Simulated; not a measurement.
# Migration barriers: interstitial Al in wurtzite AlN, charge state +3

System: interstitial Al in wurtzite AlN (charge state +3). Method: PBE, PAW (plane waves to 420 eV).

Cell of 192 host sites held at the relaxed PBE lattice; the Γ point alone; Fermi-Dirac width 0.01 eV, spin-restricted; finite-size errors left in. Energies are static. The charge state is imposed; whether it is stable for some Fermi level was not computed. Sites that were not tried may lie lower.

Barriers: single points on a 2×2×2 k-point mesh shifted by half a step along c at the bands' geometries.

```
Route                                       Start site over the lowest site run (eV)  Hop (Å)  Forward barrier (eV)  Backward barrier (eV)                   Neighbours at the start     Neighbours at the saddle                        Saddle order  Forward, on the band's own sampling (eV)
------------------------------------------  ----------------------------------------  -------  --------------------  ---------------------  ----------------------------------------  ---------------------------  ----------------------------------  ----------------------------------------
a concerted move, in which Al travels most                                      0.00     2.51                  2.31                   2.31  3 Al at 2.36; 3 N at 1.91, 3 N at 2.31 Å  3 Al at 2.25; 3 N at 1.80 Å  not checked, on a symmetry element                                      2.33
```

Paths come from nudged elastic bands with a climbing image.  A band can be held on a symmetry element, so unchecked saddle points there may be too high. A further band (a concerted move, in which Al travels most, 2.11 Å) gave 1.60 eV forward on its own sampling, and 1.58 eV on the denser mesh. Another atom moves farther there than the one meant, which a concerted move allows. Its saddle order was not checked either, but it lies well below the route in the table, which is therefore not the easiest way for this interstitial to move.
